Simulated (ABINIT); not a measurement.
Worked example: self-consistent single point of a (111) slab of Pb (cut from a parent of space group no. 225; 2 atoms in the cell) in ABINIT.

Computed with PBE, norm-conserving pseudopotentials (PseudoDojo nc-sr-05 PBE standard) (plane waves; ABINIT).

The change in words: vacuum of 30 angstrom (first run: 14 Å). Reference geometry:
```yaml
crystal:
  lattice:
    - [3.48968, 0.00000, 0.00000]
    - [1.74484, 3.02215, 0.00000]
    - [0.00000, 0.00000, 16.84930]
  atoms:
    - { symbol: Pb, position: [0.66667, 0.66667, 0.41545] }
    - { symbol: Pb, position: [0.00000, 0.00000, 0.58455] }
```

Reference input (self-consistent single point, DFT, PBE, plane waves, norm-conserving pseudopotentials (PseudoDojo nc-sr-05 PBE standard)): pseudos = [Pb.upf]; ecut = 31 Ha; occopt = 7; tsmear = 0.1 eV; ngkpt = 5 5 1; nshiftk = 1; shiftk = 0 0 0; potentials = PseudoDojo nc-sr-05 PBE standard; nband = 19; kptopt = 1; nstep = 50; tolvrs = 1e-08. This run's input differs from it in these lines:

```diff
@@ -3,3 +3,3 @@
 pseudos "Pb.upf"
-acell 6.5945359024 6.5945359024 31.8405586122
+acell 6.5945359024 6.5945359024 62.0761501501
 rprim
@@ -13,4 +13,4 @@
 xcart
-         6.5945358730    3.8073571293   13.2280963943
-         0.0000000000    0.0000000000   18.6124622179
+         6.5945358730    3.8073571293   28.3458945192
+         0.0000000000    0.0000000000   33.7302556309
 ecut 31
```

The program printed (abridged):

```
--- !BeginCycle
solver: {iscf: 7, nstep: 50, nline: 4, wfoptalg: 0, }
tolerances: {tolvrs: 1.00E-08, }
...

     iter   Etot(hartree)      deltaE(h)  residm     vres2
 ETOT  1  -135.44540410204    -1.354E+02 6.406E-01 2.285E+05
 ETOT  2  -139.33329122832    -3.888E+00 3.021E-02 9.226E+03
 ETOT  3  -139.70335171112    -3.701E-01 5.982E-03 4.715E+03
 ETOT  4  -139.71505712058    -1.171E-02 2.941E-03 3.785E+03
 ETOT  5  -139.74109558039    -2.604E-02 3.470E-03 2.647E+03
   [... 41 lines left out ...]
 ETOT 47  -139.75432904645    -3.552E-08 1.630E-08 3.533E+00
 ETOT 48  -139.75432918106    -1.346E-07 2.034E-07 2.867E+00
 ETOT 49  -139.75432919007    -9.008E-09 3.246E-08 2.041E+00
 ETOT 50  -139.75432918977     3.018E-10 2.862E-08 2.551E+00

 Cartesian components of stress tensor (hartree/bohr^3)
  sigma(1 1)= -5.55099911E-06  sigma(3 2)=  0.00000000E+00
  sigma(2 2)= -5.55099908E-06  sigma(3 1)=  0.00000000E+00
  sigma(3 3)=  2.40416986E-05  sigma(2 1)=  1.35051206E-14
 scprqt:  WARNING -
  nstep=   50 was not enough SCF cycles to converge;
  potential residual=  2.551E+00 exceeds tolvrs=  1.000E-08

 ----iterations are completed or convergence reached----

 reduced coordinates (array xred) for    2 atoms
       0.666666666660      0.666666666688      0.456631000000
      -0.000000000006      0.000000000021      0.543369000000
   [... lines left out ...]
 Fermi (or HOMO) energy (hartree) =  -0.06558   Average Vxc (hartree)=  -0.08406
   [... lines left out ...]
 prteigrs : prtvol=0 or 1, do not print more k-points.

--- !EnergyTerms
kinetic             :  6.89782695600040E+01
hartree             :  4.98937212876327E+02
xc                  : -3.89899043132332E+01
Ewald energy        :  3.90355491384328E+02
psp_core            :  8.78150408173815E-01
local_psp           : -1.03944836535439E+03
non_local_psp       : -2.04645515954055E+01
internal            : -1.39753697034196E+02
'-kT*entropy'       : -6.32155572234227E-04
total_energy        : -1.39754329189768E+02
total_energy_eV     : -3.80290869767959E+03
band_energy         : -1.57247846371992E+01
...

-Cartesian components of stress tensor (GPa)         [Pressure= -1.2690E-01 GPa]
- sigma(1 1)= -1.63316005E-01  sigma(3 2)=  0.00000000E+00
- sigma(2 2)= -1.63316004E-01  sigma(3 1)=  0.00000000E+00
- sigma(3 3)=  7.07331075E-01  sigma(2 1)=  3.97334300E-10

 Calculation completed.
```

The run ended unconverged after 50 iterations. 

The starting cell has typed, rounded lattice constants, without a prior relaxation at this level. The slab is cut from that crystal, and its faces are unrelaxed. Its lattice was rescaled by up to half a per cent.

Cost on one core of a shared machine: roughly 7 min.
